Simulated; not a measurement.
# Effect of pressure 9 GPa on SnSe

The parent structure is SnSe in the GeS type structure (space group Pnma, No. 62; a = 11.230 Å, b = 4.112 Å, c = 4.236 Å).

Modification: a hydrostatic pressure of 9 GPa.

Calculations: PBEsol-D3(BJ) (PAW, spin-orbit coupling left out), earlier PAW set. Settings: 3×8×8 k-points, 0.05 eV Fermi–Dirac smearing.

```
quantity                             base     changed        shift
-----------------------------  ----------  ----------  -----------
volume per atom                  24.45 Å³    21.43 Å³     -3.02 Å³
density                        6.71 g/cm³  7.66 g/cm³  +0.95 g/cm³
shortest interatomic distance     2.730 Å     2.668 Å    -0.0628 Å
band gap                          0.21 eV        zero            –
```

Final structure:

```yaml
crystal:
  lattice:
    - [10.76414, 0.00000, 0.00000]
    - [0.00000, 3.95051, 0.00000]
    - [0.00000, 0.00000, 4.03157]
  atoms:
    - { symbol: Sn, position: [0.61490, 0.75000, 0.49950] }
    - { symbol: Sn, position: [0.88510, 0.25000, 0.99950] }
    - { symbol: Sn, position: [0.38510, 0.25000, 0.50050] }
    - { symbol: Sn, position: [0.11490, 0.75000, 0.00050] }
    - { symbol: Se, position: [0.36273, 0.75000, 0.00030] }
    - { symbol: Se, position: [0.13727, 0.25000, 0.50030] }
    - { symbol: Se, position: [0.63727, 0.25000, 0.99970] }
    - { symbol: Se, position: [0.86273, 0.75000, 0.49970] }
```

Cost of the whole job for the changed cell (relaxation, final SCF and bands): around 4 core-minutes (rough).

A case with no gap was solved on a k-mesh chosen for an insulator, which is coarse for it. Load acts through the strain it causes; cell and atoms are relaxed under it. Stability against distortions was not tested. Competing high-pressure phases were not computed. The final runs are not spin-polarised. Along this pressure series the structure jumps between pressure 1.8 GPa and pressure 4.2 GPa; cells beyond that are another form of it. The program warned that a D3 coordination switch lies within reach, so dispersion energies are less smooth here. The zero or small gap of SnSe can change with the level of theory.
